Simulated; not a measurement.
Base system: AlN in the rock salt structure (space group Fm-3m, No. 225; a = 4.0452 Å; a model cell, its experimental status unchecked).

The values are results of PBEsol, scalar-relativistic without spin-orbit coupling, not measurements.

For the base:

The shortest interatomic distance is 2.023 Å, the valley order is X along ⟨100⟩ 4.55 eV; Γ 5.63 eV; L along ⟨111⟩ 6.04 eV and the electron mass is 0.58 mₑ along k, 0.33 mₑ across (at X).

Now apply this change: a hydrostatic pressure of 5 GPa.

Q: Predict the new shortest interatomic distance.

A: The shortest interatomic distance decreases by 0.0123 Å (2.023 Å → 2.010 Å).

Q: What happens to the valley order?

A: The valley order (the lowest conduction-band minima on the path, energy above the VBM, named in the base's zone) becomes X along ⟨100⟩ 4.72 eV; Γ 5.89 eV; L along ⟨111⟩ 6.15 eV (base: X along ⟨100⟩ 4.55 eV; Γ 5.63 eV; L along ⟨111⟩ 6.04 eV).

Q: What does the calculation give for the electron mass after the change?

A: The electron mass changes from 0.58 mₑ along k, 0.33 mₑ across (at X) to 0.59 mₑ along k, 0.34 mₑ across (at X).

The levels and masses belong to the bands next to the band gap. Load acts through the strain it causes; cell and atoms are relaxed under it. Masses are band curvatures over ±0.01 Å⁻¹ around the edge. Along k means along the line from Γ to the band edge. No phonon test of stability was made. Competing high-pressure phases were not computed. The base started in Pnma and relaxed to Fm-3m at this level. This is not the structure that AlN has at room temperature and ambient pressure.
